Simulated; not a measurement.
The reference is SnSe in the GeS type structure (space group Pnma, No. 62; a = 11.534 Å, b = 4.121 Å, c = 4.578 Å; layered, stacked along the Cartesian x axis). Axes: x, y, z lie along a, b, c of the conventional cell.

Method: DFT with r2SCAN+rVV10, PAW potentials and a 500 eV plane-wave cutoff, without spin-orbit coupling, earlier PAW set.

Before the change:

The band gap is 0.89 eV and the gap character is indirect, k = (0, 0, 0.429) in the run's primitive reciprocal basis → Y–Γ (33 % along).

The change: biaxial strain −0.25 %, plane normal [001], relaxed out of plane (Cartesian); in-plane vectors clamped, the third vector and the atoms free.

Q: Estimate the effect on the band gap, in-plane stress, out-of-plane strain and gap character.

A: The band gap drops by 0.02 eV, from 0.89 eV to 0.87 eV; the mean in-plane stress (compression positive) is +0.1 GPa; the out-of-plane strain amounts to +0.30 %; the gap character becomes indirect, Γ–Z (60 % along) → Y–Γ (33 % along) (base: indirect, k = (0, 0, 0.429) in the run's primitive reciprocal basis → Y–Γ (33 % along)).

Whether these cells are dynamically stable was not tested.
